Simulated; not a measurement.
Worked example: self-consistent single point of YbSi (P1, 4 atoms in the cell) in the unnamed code.

Computed with PBEsol, PAW files made with PBE (plane waves; the unnamed code).

The change in words: atoms moved at random. Reference geometry:
```
CELL_PARAMETERS angstrom
      2.27035    -5.30912     0.00000
      2.27035     5.30912     0.00000
      0.00000     0.00000     3.88198
ATOMIC_POSITIONS crystal
  Yb 0.13826 0.86174 0.75000
  Yb 0.86174 0.13826 0.25000
  Si 0.43065 0.56935 0.75000
  Si 0.56935 0.43065 0.25000
```

Reference input (self-consistent single point, DFT, PBEsol, plane waves, PAW files made with PBE): kpoints.mp_grid.grid = 6 6 7; hamiltonian.xc = pbesol; hamiltonian.pseudopotentials = {kind: paw} (the program's default PAW files); scf.occupations.method = gaussian; scf.occupations.width = 0.1 eV. This run's input differs from it in these lines:

Unnamed-code input:
```diff
@@ -7,6 +7,6 @@
   atoms:
-    - { symbol: Yb, position: [0.13826000, 0.86174000, 0.75000000] }
-    - { symbol: Yb, position: [0.86174000, 0.13826000, 0.25000000] }
-    - { symbol: Si, position: [0.43065000, 0.56935000, 0.75000000] }
-    - { symbol: Si, position: [0.56935000, 0.43065000, 0.25000000] }
+    - { symbol: Yb, position: [0.13242600, 0.84732200, 0.74765100] }
+    - { symbol: Yb, position: [0.85125300, 0.13416900, 0.25679900] }
+    - { symbol: Si, position: [0.43899000, 0.58269300, 0.74783700] }
+    - { symbol: Si, position: [0.57733100, 0.43581500, 0.24771300] }
 kpoints:
```

The program printed (abridged):

```
SCF iter   1: F=—  HF=-28599.460619 eV  |F-HF|=—  |Δ(HF+E_count)|=         —  Δρ=3.68e-2  dr2=2.02e0  ethr=3.10e-3  ⟨swp⟩=8.2  Hψ=24167  notcnv=0
all-band conjugate gradients solve this SCF's bands
preconditioner: auto → Kerker (q_TF=auto, 2.505 Å⁻¹)
SCF iter   2: F=—  HF=-28599.301584 eV  |F-HF|=—  |Δ(HF+E_count)|=   1.59e-1  Δρ=2.47e-2  dr2=9.71e-1  ethr=3.10e-3  ⟨swp⟩=2.0  Hψ=5671  notcnv=0  defer=27
   [... lines left out ...]
SCF iter   7: F=—  HF=-28599.152437 eV  |F-HF|=—  |Δ(HF+E_count)|=   3.52e-5  Δρ=2.12e-4  dr2=2.67e-5  ethr=4.03e-7  ⟨swp⟩=2.3  Hψ=5564  notcnv=0  defer=145
SCF iter   8: F=—  HF=-28599.152429 eV  |F-HF|=—  |Δ(HF+E_count)|=   8.42e-6  Δρ=8.88e-5  dr2=9.37e-6  ethr=4.76e-8  ⟨swp⟩=2.1  Hψ=8127  notcnv=0  defer=145
SCF iter   9: F=—  HF=-28599.152427 eV  |F-HF|=—  |Δ(HF+E_count)|=   1.43e-6  Δρ=2.74e-5  dr2=6.13e-7  ethr=1.67e-8  ⟨swp⟩=2.6  Hψ=7577  notcnv=0  defer=145
SCF iter  10: F=-28599.152427 eV  HF=-28599.152427 eV  |F-HF|=9.78e-8  |Δ(HF+E_count)|=   9.98e-8  Δρ=6.93e-6  dr2=7.70e-8  ethr=1.79e-10  ⟨swp⟩=16.4  Hψ=34075  notcnv=0
SCF 1 converged in 10 iterations: F = -28599.152427 eV  dr2 = 7.70e-8
Free energy (F): -28599.152427 eV
Internal energy: -28599.134169 eV  (E = F + TS)
E sigma→0 (E₀):  -28599.143298 eV
Entropy (-TS):   -0.018258 eV (-4.565 meV/atom)
Fermi energy:    10.845303 eV
--- Forces (eV/Å), atoms counted from 1 ---
  atom   1  Yb     0.26525958     0.22224434     0.03581351
  atom   2  Yb     0.24816827    -0.16473431    -0.12378928
  atom   3  Si    -0.27652729     0.01741180     0.07196874
  atom   4  Si    -0.23687390    -0.07492027     0.01600412
--- Stress (GPa, compression-positive) ---
       -7.289676      -0.017001      -0.063786
       -0.017001      -4.698299      -0.114072
       -0.063786      -0.114072      -5.369331
  P = ⅓ Tr σ = -5.7858 GPa (-57.858 kbar)
  The stress holds the Pulay correction. Without it, at fixed plane waves, as pw.x and ABINIT print it: P = -5.8261 GPa
```

The run converged in 10 iterations. Against the reference run the free energy rises by 5.6 meV/atom, the pressure goes from -5.58 to -5.79 GPa and the largest force goes from 0.333 to 0.348 eV/Å.

The starting cell comes from a database of computed structures (which also holds hypothetical and non-ambient phases and stackings), without a prior relaxation at this level. For this run, on top of that: atoms moved at random. Spin polarisation is off. With a pressure of about -6 GPa the cell is away from its equilibrium volume at this level. The unnamed code's pressure includes its estimate of the finite-basis (Pulay) stress.

Cost on one core of a shared machine: roughly 50 s.
